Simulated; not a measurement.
The reference is InSb in the zinc blende structure (space group F-43m, No. 216; a = 6.635 Å). Axes: x, y, z lie along the cube axes.

Modification: the symmetric strain tensor [-0.0124 -0.0004 0.0098; -0.0004 0.0020 0.0050; 0.0098 0.0050 0.0057], atoms relaxed at fixed cell.

Levels (PAW): PBE (420 eV, no spin-orbit coupling); r2SCAN (500 eV, without spin-orbit coupling); HSE06 (420 eV, no spin-orbit coupling).

One geometry, relaxed with PBE, under each level:

```
level   band gap  pressure
------  --------  --------
PBE         zero   0.2 GPa
r2SCAN         ?         ?
HSE06          ?         –
```

Problem. Give the withheld r2SCAN and HSE06 results.

Solution. 
- r2SCAN, band gap: zero
- r2SCAN, pressure: -1.2 GPa
- HSE06, band gap: 0.06 eV

Single points use the geometry relaxed with PBE. Their cutoffs differ, which shifts pressures a little. HSE06 gaps are upper bounds (no full band path). Spin-orbit coupling, missing from all three runs, splits the valence band top of InSb by far more than these gaps, so none of them can be set against measurement. Stability against distortions was not tested. The final runs are not spin-polarised. Gaps under 0.05 eV, about the width of the smearing in the PBE and r2SCAN runs, are given as zero. Both of these levels leave about 0.04 eV between the bands, so HSE06's 0.06 eV is hardly different and doesn't show that it opens a gap. 
